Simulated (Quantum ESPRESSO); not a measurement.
Output of a Quantum ESPRESSO run (abridged):

```
     G-vector sticks info
     --------------------
     sticks:   dense  smooth     PW     G-vecs:    dense   smooth      PW
     Sum        1653     829    253                50883    17941    3071

     bravais-lattice index     =            1
     lattice parameter (alat)  =       8.0850  a.u.
     unit-cell volume          =     528.5023 (a.u.)^3
     number of atoms/cell      =            5
     number of atomic types    =            3
     number of electrons       =        61.00
     number of Kohn-Sham states=           37
     kinetic-energy cutoff     =      40.0000  Ry
     charge density cutoff     =     320.0000  Ry
     scf convergence threshold =      1.0E-09
     mixing beta               =       0.7000
     number of iterations used =            8  plain     mixing
     Exchange-correlation= SLA  PW   PSX  PSC
                           (   1   4  10   8   0   0   0)

     crystal axes: (cart. coord. in units of alat)
               a(1) = (   1.000000   0.000000   0.000000 )
               a(2) = (   0.000000   1.000000   0.000000 )
               a(3) = (   0.000000   0.000000   1.000000 )

     reciprocal axes: (cart. coord. in units 2 pi/alat)
               b(1) = (  1.000000  0.000000  0.000000 )
               b(2) = (  0.000000  1.000000  0.000000 )
               b(3) = (  0.000000  0.000000  1.000000 )

     ./ca_pbesol_v1.uspp.F.UPF
     Pseudo is Ultrasoft + core correction, Zval = 10.0
     Using radial grid of  845 points,  6 beta functions with:
     Q(r) pseudized with  8 coefficients,  rinner =    1.500   1.500   1.500
                                                       1.500   1.500

     ./b_pbesol_v1.4.uspp.F.UPF
     Pseudo is Ultrasoft + core correction, Zval =  3.0
     Using radial grid of  781 points,  4 beta functions with:
     Q(r) pseudized with  8 coefficients,  rinner =    1.100   1.100   1.100

     ./pd_pbesol_v1.4.uspp.F.UPF
   [... lines left out ...]
         5        Pd     tau(   5) = (   0.0000000   0.0000000   0.5000000  )

   Crystallographic axes

     site n.     atom                  positions (cryst. coord.)
         1        Ca     tau(   1) = (  0.5000000  0.5000000  0.5000000  )
         2        B      tau(   2) = (  0.0000000  0.0000000  0.0000000  )
         3        Pd     tau(   3) = (  0.5000000  0.0000000  0.0000000  )
         4        Pd     tau(   4) = (  0.0000000  0.5000000  0.0000000  )
         5        Pd     tau(   5) = (  0.0000000  0.0000000  0.5000000  )

     number of k points=    35  Marzari-Vanderbilt smearing, width (Ry)=  0.0073
                       cart. coord. in units 2pi/alat
        k(    1) = (   0.0000000   0.0000000   0.0000000), wk =   0.0039062
        k(    2) = (   0.0000000   0.0000000   0.1250000), wk =   0.0234375
        k(    3) = (   0.0000000   0.0000000   0.2500000), wk =   0.0234375
   [... 32 lines left out ...]

     Dense  grid:    50883 G-vectors     FFT dimensions: (  48,  48,  48)

     Smooth grid:    17941 G-vectors     FFT dimensions: (  36,  36,  36)

     Initial potential from superposition of free atoms

     starting charge      59.4945, renormalised to      61.0000

     negative rho (up, down):  2.340E-01 0.000E+00
     Self-consistent Calculation

     iteration #  1     ecut=    40.00 Ry     beta= 0.70
     Davidson diagonalization with overlap

---- Real-time Memory Report at c_bands before calling an iterative solver
           210 MiB given to the printing process from OS
            85 MiB allocation reported by mallinfo(arena+hblkhd)
------------------
     ethr =  1.00E-02,  avg # of iterations =  2.0

     negative rho (up, down):  2.278E-01 0.000E+00

     total energy              =    -671.79150889 Ry
     estimated scf accuracy    <       8.97763001 Ry

     iteration #  2     ecut=    40.00 Ry     beta= 0.70
     Davidson diagonalization with overlap

---- Real-time Memory Report at c_bands before calling an iterative solver
           290 MiB given to the printing process from OS
           127 MiB allocation reported by mallinfo(arena+hblkhd)
------------------
     ethr =  1.00E-02,  avg # of iterations =  3.0

     negative rho (up, down):  2.373E-01 0.000E+00

     total energy              =    -675.68475139 Ry
   [... lines left out ...]
     estimated scf accuracy    <       0.85596736 Ry

   [... 7 blocks of this kind left out ...]

     iteration # 11     ecut=    40.00 Ry     beta= 0.70
     Davidson diagonalization with overlap

---- Real-time Memory Report at c_bands before calling an iterative solver
           301 MiB given to the printing process from OS
           131 MiB allocation reported by mallinfo(arena+hblkhd)
------------------
     ethr =  5.92E-11,  avg # of iterations =  2.9

     negative rho (up, down):  2.390E-01 0.000E+00

     total energy              =    -677.32251918 Ry
     estimated scf accuracy    <          2.5E-09 Ry

     iteration # 12     ecut=    40.00 Ry     beta= 0.70
     Davidson diagonalization with overlap

---- Real-time Memory Report at c_bands before calling an iterative solver
           301 MiB given to the printing process from OS
           131 MiB allocation reported by mallinfo(arena+hblkhd)
------------------
     ethr =  4.15E-12,  avg # of iterations =  2.4

     negative rho (up, down):  2.390E-01 0.000E+00
     End of self-consistent calculation

          k = 0.0000 0.0000 0.0000 (  2301 PWs)   bands (ev):

   -36.3135 -36.3135 -36.3135 -35.9040 -35.9040 -35.9040 -35.8966 -35.8966
   -35.8966 -25.7013  -6.8347  -6.8347  -6.8347   4.2740   9.0738   9.7247
     9.7247   9.7247  10.0989  10.0989  11.7738  11.7738  11.7738  11.8466
    11.8466  13.0587  13.0587  13.0587  13.1025  13.1408  13.1408  13.1408
    17.5563  17.5563  19.8805  19.8805  19.8805

     occupation numbers
     1.0000   1.0000   1.0000   1.0000   1.0000   1.0000   1.0000   1.0000
     1.0000   1.0000   1.0000   1.0000   1.0000   1.0000   1.0000   1.0000
     1.0000   1.0000   1.0000   1.0000   1.0000   1.0000   1.0000   1.0000
     1.0000   1.0000   1.0000   1.0000   1.0000   1.0000   1.0000   1.0000
     0.0000   0.0000   0.0000   0.0000   0.0000

          k = 0.0000 0.0000 0.1250 (  2237 PWs)   bands (ev):

   -36.3131 -36.3131 -36.3125 -35.9051 -35.9040 -35.9040 -35.8971 -35.8971
   -35.8967 -25.7008  -6.8428  -6.8353  -6.8353   4.3804   9.1901   9.7579
     9.7670   9.7670  10.1464  10.1968  11.3013  11.7295  11.7613  11.7613
    11.8503  12.3832  12.3832  13.0290  13.0589  13.1153  13.8885  13.8885
    17.5514  17.8260  19.4715  19.4715  19.8572

     occupation numbers
     1.0000   1.0000   1.0000   1.0000   1.0000   1.0000   1.0000   1.0000
     1.0000   1.0000   1.0000   1.0000   1.0000   1.0000   1.0000   1.0000
     1.0000   1.0000   1.0000   1.0000   1.0000   1.0000   1.0000   1.0000
     1.0000   1.0000   1.0000   1.0000   1.0000   1.0000   1.0000   1.0000
     0.0000   0.0000   0.0000   0.0000   0.0000

   [... 33 blocks of this kind left out ...]

     the Fermi energy is    14.5479 ev

!    total energy              =    -677.32251918 Ry
     estimated scf accuracy    <          1.7E-10 Ry
     smearing contrib. (-TS)   =      -0.00021259 Ry
     internal energy E=F+TS    =    -677.32230659 Ry

     The total energy is F=E-TS. E is the sum of the following terms:
     one-electron contribution =    -222.74991915 Ry
     hartree contribution      =     150.55743309 Ry
     xc contribution           =    -108.15920846 Ry
     ewald contribution        =    -496.97061207 Ry

     convergence has been achieved in  12 iterations

     negative rho (up, down):  2.390E-01 0.000E+00

     Forces acting on atoms (cartesian axes, Ry/au):

     atom    1 type  1   force =     0.00000000    0.00000000    0.00000000
   [... zero for the other atoms too ...]

     Total force =     0.000000     Total SCF correction =     0.000000

     negative rho (up, down):  2.390E-01 0.000E+00
          total   stress  (Ry/bohr**3)                   (kbar)     P=      -32.58
  -0.00022148   0.00000000   0.00000000          -32.58        0.00        0.00
   0.00000000  -0.00022148   0.00000000            0.00      -32.58        0.00
   0.00000000   0.00000000  -0.00022148            0.00        0.00      -32.58

   JOB DONE.
```

Problem. Reconstruct the input of this run.

Solution. Other spellings and defaults could give the same log, and not every line can be read from it. The input that was run (DFT, PBEsol, plane waves, GBRV 1.5 ultrasoft (PBESOL) pseudopotentials):

```fortran
&control
  calculation = 'scf',
  prefix = 'run',
  outdir = './tmp',
  pseudo_dir = './',
  verbosity = 'high',
  tprnfor = .true.,
  tstress = .true.,
/
&system
  ibrav = 1,
  A = 4.27842000,
  nat = 5,
  ntyp = 3,
  ecutwfc = 40,
  ecutrho = 320,
  occupations = 'smearing',
  smearing = 'marzari-vanderbilt',
  degauss = 0.0073499,
/
&electrons
  conv_thr = 1.0d-9,
/
ATOMIC_SPECIES
Ca    40.0780  ca_pbesol_v1.uspp.F.UPF
B     10.8100  b_pbesol_v1.4.uspp.F.UPF
Pd   106.4200  pd_pbesol_v1.4.uspp.F.UPF
ATOMIC_POSITIONS crystal
Ca    0.50000000    0.50000000    0.50000000
B     0.00000000    0.00000000    0.00000000
Pd    0.50000000    0.00000000    0.00000000
Pd    0.00000000    0.50000000    0.00000000
Pd    0.00000000    0.00000000    0.50000000
K_POINTS automatic
8 8 8  0 0 0
```

The starting cell comes from a database of computed structures (which also holds hypothetical and non-ambient phases and stackings), without a prior relaxation at this level. Spin polarisation is off. With a pressure of about -3 GPa the cell is away from its equilibrium volume at this level.
